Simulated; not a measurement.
Si0.75Ge0.25, ordered (0 0 1) on silicon (0 0 1) (film strained to the substrate, started from cuts of the bulks and a machine-learned relaxation)

A periodic stack without vacuum, Si0.75Ge0.25, ordered (0 0 1) on silicon (0 0 1) (film strained to the substrate, started from cuts of the bulks and a machine-learned relaxation): substrate slab Si24, film Ge4Si10, surface cells [[0, -1], [2, 1]] and [[0, -1], [1, 0]], film strained by -1.1 and -1.1 %, outermost planes Si/Si and GeSi/GeSi as cut, which need not be the usual terminations and can put a slab off its formula.

The start was prepared with a machine-learned potential, and the result is one local minimum, with the in-plane cell held and forces under 0.04 eV/Å; the film can end far from its bulk form.

Methods: PBE (plane waves to 420 eV, PAW); HSE06 (plane waves to 420 eV, PAW). Geometries and values that name no level are of the first. Scalar-relativistic, without spin–orbit coupling; PBE gaps are too small against experiment. Its k-point mesh 4×4×1, Fermi–Dirac width 0.05 eV. HSE06 ran on meshes of its own (6×6×6, 3×3×3); its edges and gaps are taken over the mesh and over extra points off it, mostly where PBE has its edges.

The interface area comes out as 29.9 Å² and the period is 26.80 Å. The gaps between the outermost planes at the two interfaces is 2.21 and 1.38 Å. The wider one does not continue the diamond lattice: the atoms of both facing planes have paired up into dimers, unlike at a coherent epitaxial interface. The Si–Si contacts across the interfaces within 1.22 times the sum of covalent radii comes out as 3, mean 2.37 Å, the Ge–Si contacts across the interfaces within 1.22 times the sum of covalent radii is 3, mean 2.42 Å and the PBE gap of the stack on the mesh, by band count comes out as 0.73 eV; this coarse mesh can miss the band edges, so the true PBE gap may be smaller. The valence offset, film less substrate (PBE) comes out as +0.23 eV. The conduction offset (PBE) is -0.06 eV, the valence offset, film less substrate (HSE06 edges on the PBE line-up) is +0.24 eV and the conduction offset (HSE06 edges on the PBE line-up) is -0.05 eV. The spin-polarised check at this geometry is falls back to no moment.

```
CELL_PARAMETERS angstrom
      5.46971    -0.00070     0.07353
     -0.00023     5.46945     0.15333
     -0.31623     1.92740    26.85985
ATOMIC_POSITIONS crystal
  Si 0.97050 0.07539 0.07695
  Si 0.46974 0.57378 0.07637
  Si 0.21482 0.35312 0.02540
  Si 0.72506 0.84698 0.02612
  Si 0.47010 0.02295 0.17901
  Si 0.96917 0.52519 0.17840
  Si 0.71804 0.29871 0.12779
  Si 0.22125 0.80017 0.12761
  Si 0.97020 0.97625 0.28077
  Si 0.46780 0.47203 0.28070
  Si 0.21865 0.24972 0.22931
  Si 0.72001 0.74859 0.23013
  Si 0.47170 0.91811 0.38291
  Si 0.96445 0.43071 0.38260
  Si 0.71829 0.19873 0.33207
  Si 0.21904 0.69967 0.33145
  Si 0.97621 0.88999 0.48456
  Si 0.45742 0.35844 0.48485
  Si 0.21717 0.15144 0.43054
  Si 0.71770 0.64696 0.43681
  Si 0.54934 0.73050 0.58250
  Si 0.88271 0.42175 0.58150
  Si 0.71661 0.09704 0.53840
  Si 0.21644 0.60132 0.53373
  Ge 0.48023 0.21040 0.76518
  Si 0.96360 0.74316 0.76568
  Ge 0.05477 0.37146 0.66509
  Si 0.39718 0.68615 0.66581
  Si 0.72273 0.50926 0.71563
  Si 0.21925 0.99836 0.71032
  Ge 0.47075 0.12284 0.97383
  Si 0.96897 0.62759 0.97332
  Si 0.22231 0.45913 0.81454
  Si 0.72307 0.94570 0.82055
  Ge 0.97500 0.18360 0.86990
  Si 0.46851 0.67122 0.86918
  Si 0.71851 0.40762 0.92196
  Si 0.22174 0.89417 0.92115
```
